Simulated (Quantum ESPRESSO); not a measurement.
Output of a Quantum ESPRESSO run (abridged):

```
     G-vector sticks info
     --------------------
     sticks:   dense  smooth     PW     G-vecs:    dense   smooth      PW
     Sum        6663    6663   1767               349385   349385   47727

     bravais-lattice index     =            7
     lattice parameter (alat)  =      17.2947  a.u.
     unit-cell volume          =    4934.7560 (a.u.)^3
     number of atoms/cell      =           16
     number of atomic types    =            2
     number of electrons       =       184.00
     number of Kohn-Sham states=          110
     kinetic-energy cutoff     =      65.0000  Ry
     charge density cutoff     =     260.0000  Ry
     scf convergence threshold =      1.0E-11
     mixing beta               =       0.7000
     number of iterations used =            8  plain     mixing
     Exchange-correlation= PBESOL
                           (   1   4  10   8   0   0   0)

     crystal axes: (cart. coord. in units of alat)
               a(1) = (   0.500000  -0.500000   0.953952 )
               a(2) = (   0.500000   0.500000   0.953952 )
               a(3) = (  -0.500000  -0.500000   0.953952 )

     reciprocal axes: (cart. coord. in units 2 pi/alat)
               b(1) = (  1.000000 -1.000000  0.000000 )
               b(2) = (  0.000000  1.000000  0.524135 )
               b(3) = ( -1.000000  0.000000  0.524135 )

     ./Ba.upf
     Pseudo is Norm-conserving + core correction, Zval = 10.0
     Using radial grid of 1938 points,  8 beta functions with:

     ./Pb.upf
     Pseudo is Norm-conserving + core correction, Zval = 14.0
     Using radial grid of 1672 points,  8 beta functions with:

     atomic species   valence    mass     pseudopotential
     Ba               10.00   137.32700     Ba( 1.00)
     Pb               14.00   207.20000     Pb( 1.00)

     16 Sym. Ops., with inversion, found ( 8 have fractional translation)

   Cartesian axes

     site n.     atom                  positions (alat units)
   [... lines left out ...]
        11        Pb     tau(  11) = (  -0.3810100   0.1189900   0.9539525  )
        12        Pb     tau(  12) = (  -0.1189900   0.3810100   0.0000000  )
        13        Pb     tau(  13) = (  -0.6189900   0.1189900   0.0000000  )
        14        Pb     tau(  14) = (   0.1189900   0.3810100   0.9539525  )
        15        Pb     tau(  15) = (   0.0000000   0.0000000   1.4309287  )
        16        Pb     tau(  16) = (   0.0000000   0.0000000   0.4769762  )

     number of k points=     6  Fermi-Dirac smearing, width (Ry)=  0.0073
                       cart. coord. in units 2pi/alat
        k(    1) = (   0.0000000   0.0000000   0.0000000), wk =   0.0740741
        k(    2) = (  -0.3333333   0.0000000   0.1747117), wk =   0.5925926
        k(    3) = (  -0.3333333   0.3333333   0.3494234), wk =   0.5925926
        k(    4) = (   0.3333333   0.3333333  -0.0000000), wk =   0.2962963
        k(    5) = (   0.0000000   0.0000000   0.3494234), wk =   0.1481481
        k(    6) = (   0.6666667   0.0000000  -0.0000000), wk =   0.2962963

     Dense  grid:   349385 G-vectors     FFT dimensions: ( 108, 108, 108)

     Initial potential from superposition of free atoms

     starting charge     183.8358, renormalised to     184.0000
     Self-consistent Calculation

     iteration #  1     ecut=    65.00 Ry     beta= 0.70
     Davidson diagonalization with overlap
     ethr =  1.00E-02,  avg # of iterations =  7.0

     Threshold (ethr) on eigenvalues was too large:
     Diagonalizing with lowered threshold

     Davidson diagonalization with overlap
     ethr =  3.79E-04,  avg # of iterations =  8.3

     total energy              =   -1397.82903326 Ry
     estimated scf accuracy    <       0.56038267 Ry

     iteration #  2     ecut=    65.00 Ry     beta= 0.70
     Davidson diagonalization with overlap
     ethr =  3.05E-04,  avg # of iterations =  9.7

     total energy              =   -1397.58008765 Ry
     estimated scf accuracy    <       2.08610974 Ry

     iteration #  3     ecut=    65.00 Ry     beta= 0.70
     Davidson diagonalization with overlap
     ethr =  3.05E-04,  avg # of iterations =  6.5

     total energy              =   -1397.97349171 Ry
     estimated scf accuracy    <       0.46020748 Ry

   [... 9 blocks of this kind left out ...]

     iteration # 13     ecut=    65.00 Ry     beta= 0.70
     Davidson diagonalization with overlap
     ethr =  2.61E-13,  avg # of iterations =  5.7

     total energy              =   -1398.03316212 Ry
     estimated scf accuracy    <          1.4E-11 Ry

     iteration # 14     ecut=    65.00 Ry     beta= 0.70
     Davidson diagonalization with overlap
     ethr =  1.00E-13,  avg # of iterations =  4.7
     End of self-consistent calculation

          k = 0.0000 0.0000 0.0000 ( 43699 PWs)   bands (ev):

   -20.8330 -20.7941 -20.7941 -20.7932 -20.7931 -20.7891 -20.7819 -20.7819
   -20.7806 -20.7690  -8.7263  -8.7225  -8.5895  -8.5839  -8.5834  -8.5834
    -8.4413  -8.4413  -8.4335  -8.4335  -8.4318  -8.4264  -8.4254  -8.4212
    -8.4210  -8.4195  -8.4195  -8.4143  -8.3449  -8.3449  -8.2420  -8.2418
    -8.2366  -8.2366  -8.2326  -8.2326  -8.2268  -8.2253  -8.2196  -8.2190
    -6.2575  -6.2564  -6.2564  -6.2108  -6.1682  -6.1423  -6.1423  -6.1385
    -6.1379  -6.0504  -6.0500  -6.0500  -6.0030  -5.9874  -5.9797  -5.9797
    -5.8943  -5.8763  -5.8763  -5.8690  -5.8690  -5.8645  -5.8601  -5.8576
    -5.8203  -5.8054  -5.7845  -5.7845  -5.7678  -5.7678  -0.9601  -0.7982
     0.1638   0.2731   0.6318   0.6318   5.6481   5.6569   5.9799   6.2271
     6.2271   6.2400   6.6037   6.6037   6.7388   7.0064   7.0602   7.0602
     7.1400   7.1783   7.2627   7.3520   7.3520   7.5859   8.2367   8.2367
     8.3328   8.7108   8.7564   8.7655   8.7655   9.0742   9.0833   9.2950
     9.2970   9.2970   9.3351   9.4248   9.6057   9.6057

          k =-0.3333 0.0000 0.1747 ( 43667 PWs)   bands (ev):

   -20.8255 -20.8077 -20.7944 -20.7942 -20.7931 -20.7910 -20.7813 -20.7804
   -20.7735 -20.7689  -8.7256  -8.7236  -8.5882  -8.5853  -8.5806  -8.5805
    -8.4415  -8.4414  -8.4349  -8.4347  -8.4337  -8.4336  -8.4262  -8.4248
    -8.4189  -8.4161  -8.4157  -8.4145  -8.3445  -8.3445  -8.2419  -8.2418
    -8.2358  -8.2355  -8.2339  -8.2336  -8.2261  -8.2255  -8.2194  -8.2191
    -6.2593  -6.2362  -6.2274  -6.2248  -6.2067  -6.1718  -6.1296  -6.1035
    -6.0980  -6.0545  -6.0463  -6.0138  -6.0123  -5.9925  -5.9775  -5.9508
    -5.9452  -5.9214  -5.8894  -5.8757  -5.8680  -5.8626  -5.8569  -5.8562
    -5.8125  -5.8023  -5.7957  -5.7838  -5.7742  -5.7689  -0.8630  -0.7814
     0.1825   0.2406   0.5593   0.5634   5.6307   5.7032   5.8022   5.9727
     6.2839   6.4882   6.5965   6.7660   6.8011   6.8916   6.9530   7.0748
     7.1767   7.2258   7.3250   7.3424   7.7886   7.8242   8.1020   8.2727
   [... lines left out ...]
     the Fermi energy is     7.6367 ev
!    total energy              =   -1398.03316212 Ry
   [... lines left out ...]
     atom    4 type  1   force =    -0.00003136   -0.00003136    0.00013691
     atom    5 type  1   force =    -0.00003136    0.00003136   -0.00013691
     atom    6 type  1   force =     0.00003136   -0.00003136    0.00013691
     atom    7 type  1   force =    -0.00003136   -0.00003136   -0.00013691
     atom    8 type  1   force =     0.00003136    0.00003136    0.00013691
     atom    9 type  1   force =     0.00000000    0.00000000   -0.00000000
     atom   10 type  1   force =    -0.00000000    0.00000000   -0.00000000
     atom   11 type  2   force =     0.00026925    0.00026925    0.00000000
     atom   12 type  2   force =    -0.00026925   -0.00026925    0.00000000
     atom   13 type  2   force =    -0.00026925    0.00026925   -0.00000000
     atom   14 type  2   force =     0.00026925   -0.00026925   -0.00000000
     atom   15 type  2   force =    -0.00000000    0.00000000    0.00000000
     atom   16 type  2   force =     0.00000000    0.00000000   -0.00000000

     Total force =     0.000864     Total SCF correction =     0.000006

          total   stress  (Ry/bohr**3)                   (kbar)     P=      -12.13
  -0.00008485   0.00000000  -0.00000000          -12.48        0.00       -0.00
  -0.00000000  -0.00008485   0.00000000           -0.00      -12.48        0.00
  -0.00000000   0.00000000  -0.00007777           -0.00        0.00      -11.44

   JOB DONE.
```

Problem. Reconstruct the input of this run.

Solution. Other spellings and defaults could give the same log, and not every line can be read from it. The input that was run (DFT, PBEsol, plane waves, PseudoDojo standard norm-conserving (PBESOL) pseudopotentials):

```fortran
&CONTROL
 calculation = 'scf'
 prefix = 'ba5pb3'
 outdir = './tmp'
 pseudo_dir = './'
 tprnfor = .true.
 tstress = .true.
/
&SYSTEM
 ibrav = 7
 celldm(1) = 17.29469790
 celldm(3) = 1.9079049734
 nat = 16
 ntyp = 2
 ecutwfc = 65
 occupations = 'smearing'
 smearing = 'fermi-dirac'
 degauss = 0.0073499
/
&ELECTRONS
 conv_thr = 1.0e-11
 mixing_beta = 0.7
/
ATOMIC_SPECIES
Ba   137.3270  Ba.upf
Pb   207.2000  Pb.upf
ATOMIC_POSITIONS {angstrom}
Ba   -1.62438138    6.20036138   -2.47912272
Ba   -2.95159862   -1.62438138   11.20965772
Ba   -1.62438138    2.95159862    6.25141228
Ba   -2.95159862    1.62438138    2.47912272
Ba   -2.95159862   -1.62438138    6.25141228
Ba   -1.62438138    6.20036138    2.47912272
Ba   -2.95159862    1.62438138   -2.47912272
Ba   -1.62438138    2.95159862   11.20965772
Ba    0.00000000    0.00000000    0.00000000
Ba    0.00000000    0.00000000    8.73053500
Pb   -3.48698828    1.08899172    8.73053500
Pb   -1.08899172    3.48698828    0.00000000
Pb   -5.66497172    1.08899172    0.00000000
Pb    1.08899172    3.48698828    8.73053500
Pb    0.00000000    0.00000000   13.09580250
Pb    0.00000000    0.00000000    4.36526750
K_POINTS {automatic}
3 3 3  0 0 0
```

The starting cell comes from a database of computed structures (which also holds hypothetical and non-ambient phases and stackings), without a prior relaxation at this level.
